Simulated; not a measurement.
An input (plane-wave PAW DFT at the PBE level (420 eV), scalar-relativistic without spin-orbit coupling, earlier PAW set):

Input:
```yaml
crystal:
  lattice:
    - [0, 3.0234995223, 3.0234995223]
    - [3.0234995223, 0, 3.0234995223]
    - [3.0234995223, 3.0234995223, 0]
  atoms:
    - { symbol: Te, position: [0.75, 0.75, 0.75] }
    - { symbol: Pd, position: [0, 0, 0] }
basis: { ecutwfc: 420, ecutrho_ratio: 4, xc_grid: 2, fft_grid_basis: typed }
kpoints: { mp_grid: { grid: [13, 13, 13] } }
hamiltonian:
  xc: pbe
  dispersion: none
  pseudopotentials: { paw: { folder: ./paw }, kind: paw }
scf: { occupations: { method: fermi_dirac, width: 0.05 }, convergence: { dr2_threshold: 0.0000000002 } }
output: { forces: true, stress: true }
checkpoint: { write: state.ck, write_every: 1000 }
```

Question: Which symmetry and how many k-points will the program report, and about how many plane waves at Γ?

Answer: Space group F-43m (ITA 216) with 24 operations, k-points 84 of 2197, and 1067 plane waves at Γ.

Whether these cells are dynamically stable was not tested. The final runs are not spin-polarised. The cell was made from CdTe by this change: Cd → Pd; the result is a hypothetical phase, not in the database extracts checked. PdTe has a high density of states at the Fermi level and may be magnetic at this level.
